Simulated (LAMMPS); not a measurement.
Atomistic model of a straight 1/2<110> 60° mixed dislocation in Si (diamond structure), in a cylinder of radius 90 Å (4886 atoms, line period 3.84 Å) whose rim holds the anisotropic elastic field, started compact, atoms shaken at the start, in the glide set.

All values are model results, not measurements: classical force field (static), pair style sw, file Si.sw (LAMMPS).

Starting crystal:

Space group Fd-3m, origin choice 1 (No. 227); a = 5.431 Å, b = 5.431 Å, c = 5.431 Å, α = 90.00°, β = 90.00°, γ = 90.00°

```csv
atom,site,symmetry,x,y,z
Si,8a,-43m,0.0000,0.0000,0.0000
```

Problem. Estimate the energy factor K of E = K b²/(4π) ln(r/b) + E_core, from anisotropic elasticity, the shear stress of a first short jump of the core for this model.

Solution. energy factor K of E = K b²/(4π) ln(r/b) + E_core, from anisotropic elasticity: 62.6 GPa; shear stress of a first short jump of the core: about 2900 MPa. This is not the Peierls stress: the dislocation did not glide away up to the highest stress tried, about 7.3 GPa.

Caution: a held rim pushes back on a moving core: stresses under about 20 MPa are upper bounds. Caution: potentials that reach first neighbours alone give the stacking fault next to no energy, so partial spacings and core energies hang on the start. Caution: a line period of one Burgers vector keeps the cores from the reconstructions that double the period.
